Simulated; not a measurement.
Where the default PAW files enter, the runs use the earlier of the program's two default sets.

Given:

```xyz
12
Lattice="5.1221 0.0000 0.0000 0.0000 5.1221 0.0000 2.5611 -2.5611 5.7961" Properties=species:S:1:pos:R:3 pbc="T T T"
V      2.5611     2.5611     0.0000
V      5.1221     2.5611     2.8980
Bi     0.0000     0.0000     0.0000
Bi     2.5611     0.0000     2.8980
O      6.4027     0.7224     4.8788
O      4.3997     3.8417     1.9807
O      3.8415    -0.7224     4.8788
O      5.8445     1.2804     1.9807
O      3.8415     1.8387     3.8153
O      3.2834     1.2804     0.9173
O      6.4027     3.2834     3.8153
O      1.8387     3.8417     0.9173
```

Space group of this cell: I4_1/a. The cell is taken as given; by r2SCAN its mean pressure is -0.9 GPa.

The current runs along the normal of the first two printed vectors, the (001) plane. All runs by the program, plane waves and PAW, without spin-orbit coupling; the base is r2SCAN. Gaps are read on the k-mesh, which is 8×8×8 in the three rows with shortened lengths and 6×6×6 in the others, so the smallest differences between gaps may come from the mesh.

```
run                                                      mean pressure (GPa)    gap (eV)  mid-gap κ (1/Å)
-------------------------------------------------------  -------------------  ----------  ---------------
base                                                                    -0.9        2.34            0.389
all lengths scaled by 0.98                                              12.0        2.33            0.388
all lengths scaled by 1.02                                             -10.7        2.32            0.389
lda in place of r2scan                                                  -6.7        2.07            0.362
lengths across the current scaled by 0.98, ions clamped                  7.6  (withheld)            0.389
lengths across the current scaled by 1.02, ions clamped                 -7.9  (withheld)            0.388
lengths along the current scaled by 0.97, ions clamped                   4.8        2.27            0.388
lengths along the current scaled by 1.03, ions clamped                  -5.8        2.40            0.391
pbesol in place of r2scan                                               -1.8  (withheld)       (withheld)
```

Q: What belongs in the gaps?

A: 
- lengths across the current scaled by 0.98, ions clamped, gap (eV): 2.38
- lengths across the current scaled by 1.02, ions clamped, gap (eV): 2.29
- pbesol in place of r2scan, gap (eV): 2.08
- pbesol in place of r2scan, mid-gap κ (1/Å): 0.364
